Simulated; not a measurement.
Defect: O vacancy in Li2ZrO3 (C2/c), charge state +2. The step: one O atom jumps into the vacancy from a nearby O site; the atom moves 2.15 Å along (-0.35, 0.11, -0.02) of the unit cell; the moving atom starts with neighbours Li at 2.07, Li at 2.22, Li at 2.60; 2 Zr at 2.05 Å and ends with Li at 2.07, Li at 2.22, Li at 2.60; 2 Zr at 2.05 Å. DFT values are from the program (plane-wave PAW, 420 eV unless said) in a cell of 96 host sites, spin-restricted, static, with no finite-size correction. The charge state is imposed; whether it is stable for some Fermi level was not computed. Forms of the defect that were not tried may lie lower. For the PBE band: the saddle point's order was not checked, and it lies on a symmetry element of the cell, where a band can be held.

| Level | Forward barrier (eV) | Cost of the band or of the saddle's single point |
|---|---|---|
| CHGNet universal potential (has no charge state), its own band | 0.64 | - |
| PBE, the Γ point alone, band relaxed | 0.47 | about 20 core-minutes (a rough figure) |
| PBE, a 2×2×2 k-point mesh shifted by half a step, same geometries | 0.48 | very roughly 4 core-minutes |

The program is an electronic-structure code.
